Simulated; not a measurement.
## Rock-salt GaP (model structure)

Calculation: rVV10 (PAW).

Settings: plane-wave cutoff 500 eV, 14×14×14 k mesh, Fermi–Dirac smearing 0.05 eV, scalar-relativistic PAW data made under PBE.

Cell (relaxed at this level):

Space group Fm-3m (No. 225); a = b = c = 5.2223 Å, α = β = γ = 90.00°

```
atom  site  symmetry       x       y       z
----  ----  --------  ------  ------  ------
Ga      4a      m-3m  0.0000  0.0000  0.0000
P       4b      m-3m  0.5000  0.5000  0.5000
```
(The calculation used a cell of 2 atoms; values per cell refer to that cell.)

| Quantity | Result |
|---|---|
| band gap | zero (no gap) |

Note: the relaxation could raise the start's symmetry but not lower it, so the cell can be a saddle point.

Spin–orbit coupling is not included.

Static lattice: no zero-point or thermal effects.

A model structure was made by putting elements into a prototype or built by hand; it is no filed structure, need not be a known phase, and can be a saddle point held by its symmetry.

The program is an electronic-structure code.
